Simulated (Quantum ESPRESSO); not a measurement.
A self-consistent single point of FeS₂ (Pa-3, 12 atoms in the cell) with Quantum ESPRESSO.

Computed with LDA (PW92)+U, PseudoDojo standard norm-conserving (LDA) pseudopotentials (plane waves; Quantum ESPRESSO).

```
FeS2
1.0
    5.28187     0.00000     0.00000
    0.00000     5.28187     0.00000
    0.00000     0.00000     5.28187
Fe S
4 8
Direct
  0.00000   0.50000   0.50000
  0.50000   0.50000   0.00000
  0.50000   0.00000   0.50000
  0.00000   0.00000   0.00000
  0.38538   0.11462   0.88538
  0.61462   0.88538   0.11462
  0.11462   0.88538   0.38538
  0.88538   0.11462   0.61462
  0.88538   0.38538   0.11462
  0.11462   0.61462   0.88538
  0.61462   0.61462   0.61462
  0.38538   0.38538   0.38538
```

Reference input (self-consistent single point, DFT, LDA (PW92), plane waves, PseudoDojo standard norm-conserving (LDA) pseudopotentials): ecutwfc = 90 Ry; occupations = smearing; smearing = fd; degauss = 0.0036749 Ry; potentials = {Fe: Fe.upf, S: S.upf}; K_POINTS = automatic 3 3 3 0 0 0; conv_thr = 1e-10 Ry. This run's input differs from it in these lines:

```diff
@@ -42,2 +42,4 @@
 3 3 3  0 0 0
+HUBBARD {ortho-atomic}
+U Fe-3d 6
```

Output, abridged:

```
     Self-consistent Calculation

     iteration #  1     ecut=    90.00 Ry     beta= 0.70

     =================== HUBBARD OCCUPATIONS ===================
     ------------------------ ATOM    1 ------------------------
     Tr[ns(  1)] =   8.08009
     eigenvalues:
       0.620  0.620  0.931  0.931  0.938
   [... 3 blocks of this kind left out ...]

     Number of occupied Hubbard levels =   32.3204

     total energy              =   -1175.58518965 Ry
     estimated scf accuracy    <       3.78504358 Ry

     iteration #  2     ecut=    90.00 Ry     beta= 0.70

     total energy              =   -1173.15952796 Ry
     estimated scf accuracy    <      48.33436682 Ry

     iteration #  3     ecut=    90.00 Ry     beta= 0.70

     total energy              =   -1178.13522483 Ry
     estimated scf accuracy    <       0.20595660 Ry

   [... 9 blocks of this kind left out ...]

     iteration # 13     ecut=    90.00 Ry     beta= 0.70

     total energy              =   -1178.20836710 Ry
     estimated scf accuracy    <          3.5E-09 Ry

     iteration # 14     ecut=    90.00 Ry     beta= 0.70
     End of self-consistent calculation

     =================== HUBBARD OCCUPATIONS ===================
     ------------------------ ATOM    1 ------------------------
     Tr[ns(  1)] =   7.08729
     eigenvalues:
       0.373  0.373  0.927  0.927  0.944

     Number of occupied Hubbard levels =   28.3492

     the Fermi energy is    13.6724 ev

!    total energy              =   -1178.20836710 Ry
     estimated scf accuracy    <          6.4E-11 Ry
     smearing contrib. (-TS)   =      -0.00000000 Ry
     internal energy E=F+TS    =   -1178.20836709 Ry

     Hubbard energy            =       1.15596936 Ry

     convergence has been achieved in  14 iterations

     Forces acting on atoms (cartesian axes, Ry/au):

     atom    1 type  1   force =     0.00000000   -0.00000000    0.00000000
   [... lines left out ...]

     Total force =     0.043601     Total SCF correction =     0.000005

          total   stress  (Ry/bohr**3)                   (kbar)     P=       92.96
   0.00063190   0.00000000   0.00000000           92.96        0.00        0.00
   0.00000000   0.00063190   0.00000000            0.00       92.96        0.00
   0.00000000   0.00000000   0.00063190            0.00        0.00       92.96

   JOB DONE.
```

The run converged in 14 iterations. Against the reference run the pressure goes from 0.56 to 9.30 GPa, the largest force goes from 0.783 to 0.396 eV/Å and the gap on the mesh goes from 0.603 to 1.585 eV.

The starting cell comes from a database of computed structures (which also holds hypothetical and non-ambient phases and stackings), without a prior relaxation at this level. Its lattice was rescaled by a random factor within 2.5 % of one. Spin polarisation is off. The U value is a test value, and with U on an open shell several self-consistent states can exist. With a pressure of about 9 GPa the cell is away from its equilibrium volume at this level.

Cost on one core of a shared machine: roughly 2 min.
